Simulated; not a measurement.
Take Lu in the hcp (Mg type) structure (space group P6_3/mmc, No. 194; a = 3.445 Å, c = 5.349 Å) as the base.

Modification: hydrostatic tension (pressure −2 GPa).

Levels (PAW): PBEsol (420 eV, spin-orbit coupling left out); PBEsol+SOC (420 eV, noncollinear with spin-orbit coupling).

The geometry is relaxed with PBEsol.

```
Property            Value
---------------  --------
PBEsol pressure  -2.0 GPa
```

Q: How does going to PBEsol+SOC change the pressure?

A: The pressure decreases by 0.3 GPa to -2.3 GPa.

Single points use the geometry relaxed with PBEsol. The spin-orbit shifts are approximate. Load acts through the strain it causes; cell and atoms are relaxed under it. Stability against distortions was not tested.
